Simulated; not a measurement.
A set of cells, compared by their work function (top / bottom face where they differ).

Cell A: a slab of Cu (fcc, Fm-3m) cut along (100), 45 atoms, square cell of 7.70 Å (59.3 Å²), symmetry P4/mmm, 7.2 Å thick under 16 Å of vacuum, in-plane vectors held at the crystal's; planes from bottom to top: Cu9 × 5; all atoms within 0.5 Å of the crystal's sites, so no reconstruction; spin state with PBE: run without spin, k-point mesh 5×5×1.
```
CELL_PARAMETERS angstrom
      7.70007     0.00000     0.00000
      0.00000     7.70007     0.00000
      0.00000     0.00000    23.25970
ATOMIC_POSITIONS crystal
  Cu 0.00000 0.00000 0.34570
  Cu 0.33333 0.00000 0.34570
  Cu 0.66667 0.00000 0.34570
  Cu 0.00000 0.33333 0.34570
  Cu 0.33333 0.33333 0.34570
  Cu 0.66667 0.33333 0.34570
  Cu 0.00000 0.66667 0.34570
  Cu 0.33333 0.66667 0.34570
  Cu 0.66667 0.66667 0.34570
  Cu 0.16667 0.16667 0.42142
  Cu 0.50000 0.16667 0.42142
  Cu 0.83333 0.16667 0.42142
  Cu 0.16667 0.50000 0.42142
  Cu 0.50000 0.50000 0.42142
  Cu 0.83333 0.50000 0.42142
  Cu 0.16667 0.83333 0.42142
  Cu 0.50000 0.83333 0.42142
  Cu 0.83333 0.83333 0.42142
  Cu 0.00000 0.00000 0.50000
  Cu 0.33333 0.00000 0.50000
  Cu 0.66667 0.00000 0.50000
  Cu 0.00000 0.33333 0.50000
  Cu 0.33333 0.33333 0.50000
  Cu 0.66667 0.33333 0.50000
  Cu 0.00000 0.66667 0.50000
  Cu 0.33333 0.66667 0.50000
  Cu 0.66667 0.66667 0.50000
  Cu 0.16667 0.16667 0.57858
  Cu 0.50000 0.16667 0.57858
  Cu 0.83333 0.16667 0.57858
  Cu 0.16667 0.50000 0.57858
  Cu 0.50000 0.50000 0.57858
  Cu 0.83333 0.50000 0.57858
  Cu 0.16667 0.83333 0.57858
  Cu 0.50000 0.83333 0.57858
  Cu 0.83333 0.83333 0.57858
  Cu 0.00000 0.00000 0.65430
  Cu 0.33333 0.00000 0.65430
  Cu 0.66667 0.00000 0.65430
  Cu 0.00000 0.33333 0.65430
  Cu 0.33333 0.33333 0.65430
  Cu 0.66667 0.33333 0.65430
  Cu 0.00000 0.66667 0.65430
  Cu 0.33333 0.66667 0.65430
  Cu 0.66667 0.66667 0.65430
```

Cell B: a slab of Cu (fcc, Fm-3m) cut along (100), 44 atoms, square cell of 7.70 Å (59.3 Å²), symmetry P4mm, 7.1 Å thick under 16 Å of vacuum, in-plane vectors held at the crystal's; planes from bottom to top: Cu9 × 4 | Cu8; Cu missing from the crystal's sites; spin state with PBE: run without spin, k-point mesh 5×5×1.
```
CELL_PARAMETERS angstrom
      7.70007     0.00000     0.00000
      0.00000     7.70007     0.00000
      0.00000     0.00000    23.25970
ATOMIC_POSITIONS crystal
  Cu 0.00003 0.00003 0.34597
  Cu 0.33333 0.00037 0.34611
  Cu 0.66663 0.00003 0.34597
  Cu 0.00037 0.33333 0.34611
  Cu 0.33333 0.33333 0.34592
  Cu 0.66629 0.33333 0.34611
  Cu 0.00003 0.66663 0.34597
  Cu 0.33333 0.66629 0.34611
  Cu 0.66663 0.66663 0.34597
  Cu 0.16677 0.16677 0.42166
  Cu 0.49990 0.16677 0.42166
  Cu 0.83333 0.16686 0.42162
  Cu 0.16677 0.49990 0.42166
  Cu 0.49990 0.49990 0.42166
  Cu 0.83333 0.49981 0.42162
  Cu 0.16686 0.83333 0.42162
  Cu 0.49981 0.83333 0.42162
  Cu 0.83333 0.83333 0.42129
  Cu 0.00033 0.00033 0.49991
  Cu 0.33333 0.00046 0.50031
  Cu 0.66634 0.00033 0.49991
  Cu 0.00046 0.33333 0.50031
  Cu 0.33333 0.33333 0.50072
  Cu 0.66621 0.33333 0.50031
  Cu 0.00033 0.66634 0.49991
  Cu 0.33333 0.66621 0.50031
  Cu 0.66634 0.66634 0.49991
  Cu 0.16913 0.16913 0.57942
  Cu 0.49754 0.16913 0.57942
  Cu 0.83333 0.16626 0.57835
  Cu 0.16913 0.49754 0.57942
  Cu 0.49754 0.49754 0.57942
  Cu 0.83333 0.50041 0.57835
  Cu 0.16626 0.83333 0.57835
  Cu 0.50041 0.83333 0.57835
  Cu 0.83333 0.83333 0.57762
  Cu 0.00004 0.00004 0.65322
  Cu 0.33333 0.99858 0.65303
  Cu 0.66662 0.00004 0.65322
  Cu 0.99858 0.33333 0.65303
  Cu 0.66809 0.33333 0.65303
  Cu 0.00004 0.66662 0.65322
  Cu 0.33333 0.66809 0.65303
  Cu 0.66662 0.66662 0.65322
```

All numbers come from an electronic-structure code, plane waves with PAW, the program's default PAW set, cutoff 420 eV, 500 eV for r2SCAN. The structures are at rest with PBE, within the held lattices; other levels are single points on them. Neutral cells; Fermi-Dirac smearing of at most 0.10 eV in the solids, energies taken to zero width. The lattices are those relaxed with PBE, so at other levels the solids can be strained, which adds to the spread. Larger cells are relaxed from a start prepared with the learned potential CHGNet, on a coarser mesh till forces fall under 0.03 eV/Å, which some starts already meet. Cells are local rest points, mostly with their start's symmetry. No correction for cell size. A dispersion term ran beside these levels; it doesn't touch the electrons. Vacuum level less Fermi level; the slabs are metallic.

Task: Give the work function (top / bottom face where they differ) (eV) at the level r2SCAN, cell by cell.

Result: 
```tsv
cell	r2SCAN
A	4.49
B	4.40 / 4.48
```

With r2SCAN the top face's value of A exceeds that of B by 0.09 eV.

Task: Does the picture change with the functional?

Result: 
```csv
system,PBE
A,4.49
B,4.41 / 4.49
```

With PBE the top face's value of A exceeds that of B by 0.08 eV.
